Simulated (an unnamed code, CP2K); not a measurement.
An unnamed-code input for a self-consistent single point of CsBS2 (Immm, 8 atoms in the cell) (DFT, LDA (PW92), plane waves, PAW files made with PBE):

Unnamed-code input:
```yaml
# CsBS2
crystal:
  lattice:
    - [-2.30511600, 3.12858700, 9.02219400]
    - [2.30511600, -3.12858700, 9.02219400]
    - [2.30511600, 3.12858700, -9.02219400]
  atoms:
    - { symbol: Cs, position: [0.35893000, 0.85893000, 0.50000000] }
    - { symbol: Cs, position: [0.64107000, 0.14107000, 0.50000000] }
    - { symbol: B, position: [0.93248000, 0.43248000, 0.50000000] }
    - { symbol: B, position: [0.06752000, 0.56752000, 0.50000000] }
    - { symbol: S, position: [0.83534000, 0.33534000, 0.50000000] }
    - { symbol: S, position: [0.16466000, 0.66466000, 0.50000000] }
    - { symbol: S, position: [0.77009000, 0.50000000, 0.27009000] }
    - { symbol: S, position: [0.22991000, 0.50000000, 0.72991000] }
kpoints:
  mp_grid:
    grid: [4, 4, 4]
hamiltonian:
  xc: lda
  pseudopotentials:
    paw: { folder: ./paw }
    kind: paw
scf:
  occupations:
    method: fermi_dirac
    width: 0.02
output:
  forces: true
  eigenvalues: true
  stress: true
```

Task: Write the same calculation as an input for CP2K.

Result: This is the input that was run; spellings and numerical settings could be chosen otherwise.

```
&GLOBAL
  PROJECT csbs2
  RUN_TYPE ENERGY_FORCE
  PRINT_LEVEL LOW
&END GLOBAL
&FORCE_EVAL
  METHOD Quickstep
  STRESS_TENSOR ANALYTICAL
  &DFT
    BASIS_SET_FILE_NAME BASIS_MOLOPT
    POTENTIAL_FILE_NAME GTH_POTENTIALS
    &QS
      METHOD GPW
      EPS_DEFAULT 1E-10
    &END QS
    &MGRID
      CUTOFF 500
      REL_CUTOFF 40
      NGRIDS 5
    &END MGRID
    &SCF
      SCF_GUESS ATOMIC
      EPS_SCF 1E-7
      MAX_SCF 100
      ADDED_MOS 9
      &DIAGONALIZATION
        ALGORITHM STANDARD
      &END DIAGONALIZATION
      &MIXING
        METHOD BROYDEN_MIXING
        ALPHA 0.3
        NBUFFER 8
        BETA 1.5
      &END MIXING
      &SMEAR ON
        METHOD FERMI_DIRAC
        ELECTRONIC_TEMPERATURE [K] 232.09
      &END SMEAR
    &END SCF
    &KPOINTS
      SCHEME MONKHORST-PACK 4 4 4
      GAMMA_CENTERED T
    &END KPOINTS
    &XC
      &XC_FUNCTIONAL PADE
      &END XC_FUNCTIONAL
    &END XC
    &PRINT
      &MO
        EIGENVALUES T
        OCCUPATION_NUMBERS T
        NDIGITS 8
        FILENAME mo
        &EACH
          QS_SCF 0
        &END EACH
        ADD_LAST NUMERIC
      &END MO
      &MULLIKEN OFF
      &END MULLIKEN
    &END PRINT
  &END DFT
  &SUBSYS
    &CELL
      A 9.82352300 0.00000000 0.00000000
      B 6.74894000 7.13816600 0.00000000
      C -7.83074400 -4.62657500 3.71158400
      PERIODIC XYZ
    &END CELL
    &COORD
      Cs       5.40745214     3.81789742     1.85579200
      Cs       3.33426686    -1.30630642     1.85579200
      B        8.16364830     0.77382653     1.85579200
      B        0.57807070     1.73776447     1.85579200
      S        6.55379924     0.08042509     1.85579200
      S        2.18791976     2.43116591     1.85579200
      S        8.82446118     2.31949136     1.00246172
      S       -0.08274218     0.19209964     2.70912228
    &END COORD
    &KIND Cs
      BASIS_SET DZVP-MOLOPT-SR-GTH-q9
      POTENTIAL GTH-PADE-q9
    &END KIND
    &KIND B
      BASIS_SET DZVP-MOLOPT-SR-GTH-q3
      POTENTIAL GTH-PADE-q3
    &END KIND
    &KIND S
      BASIS_SET DZVP-MOLOPT-SR-GTH-q6
      POTENTIAL GTH-PADE-q6
    &END KIND
  &END SUBSYS
  &PRINT
    &FORCES ON
    &END FORCES
    &STRESS_TENSOR ON
    &END STRESS_TENSOR
  &END PRINT
&END FORCE_EVAL
```

Basis settings and potentials, where a program has them, do not carry over. This input uses DFT LDA (Pade form), GPW, DZVP-MOLOPT-SR-GTH basis, GTH-PADE potentials (GTH_POTENTIALS). LDA parametrisations can differ slightly between programs.

The starting cell comes from a database of computed structures (which also holds hypothetical and non-ambient phases and stackings), without a prior relaxation at this level. Its lattice was rescaled by a random factor within 2.5 % of one.
